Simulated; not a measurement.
Strongest site found for Cl on several surfaces, against ½ Cl2(g).

All values below come from PBE (plane waves to 420 eV, PAW).

Counted are starts at which the adsorbate stayed whole and on top. Thin slabs; no dispersion, zero-point or thermal terms; negative values mean binding. Coverage differs between rows: at small areas an adsorbate, neighbouring Cl atoms are crowded and repel each other, which weakens the binding, so the rows don't rank the surfaces themselves.

```tsv
surface, area an adsorbate	bonded to	E_ads (eV)	shortest bond to the host (Å)
anatase TiO2 (101) (O on top), 40 Å²	Ti	0.91	2.42
hcp Co, ferromagnetic (0001), 22 Å²	3 Co	…	…
fcc Ni, ferromagnetic (111), 11 Å²	3 Ni	…	2.30
rock-salt TiC (100) (C + Ti on top), 19 Å²	Ti	…	2.30
bcc W (110), 7 Å²	2 W	-1.32	2.44
fcc Au (111), 30 Å²	3 Au	-0.89	2.68
hcp Ti (0001), 7 Å²	3 Ti	-2.89	2.41
fcc Al (111), 14 Å²	2 Al	-1.53	2.35
fcc Pd (111), 7 Å²	Pd	-0.12	2.32
```

**Question.** Some entries are withheld; supply them.

**Answer.** 
- hcp Co, ferromagnetic (0001), 22 Å², E_ads (eV): -2.15
- hcp Co, ferromagnetic (0001), 22 Å², shortest bond to the host (Å): 2.34
- fcc Ni, ferromagnetic (111), 11 Å², E_ads (eV): -0.81
- rock-salt TiC (100) (C + Ti on top), 19 Å², E_ads (eV): -0.61
